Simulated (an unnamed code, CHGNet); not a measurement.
For Ta2Si (I4/mcm, No. 140, 6 atoms in the cell; start mp-2783), the machine-learned potential CHGNet 0.3.0 (trained on PBE and PBE+U data) gives:

| Item | Result |
|---|---|
| equilibrium lattice constant a | 6.144 Å |
| c axis length | 5.150 Å |
| formation enthalpy | -0.551 eV/atom |

Q: What does PBEsol in the unnamed code (PAW) give for the same quantities?

A: 
- lattice constant a: 6.137 Å (drops by 0.1 %)
- lattice parameter c: 5.040 Å (decreases by 2.1 %)
- formation enthalpy: -0.607 eV/atom (moves by -0.056 eV/atom)

Changes are worked out from the printed values.

Unless a cell is named, each level is at its own relaxed cell (CHGNet 0.3.0 16.20, PBEsol 15.82 Å³/atom).

Levels without +SOC leave out spin–orbit coupling, which shifts energies and cells of such heavy elements.

Caveats: the energies of CHGNet 0.3.0 can hold anion corrections fitted to measured formation enthalpies (CHGNet 0.3.0); the relaxation could not lower the start's symmetry, so the cell can be a saddle point above a distorted one (CHGNet 0.3.0, PBEsol). The unnamed code's density-functional and Hartree–Fock values are scalar-relativistic unless marked +SOC, with PAW data made under PBE.

A start named mp-… is a Materials Project structure, which need not be a measured phase.

The unnamed code is a program for electronic structure.
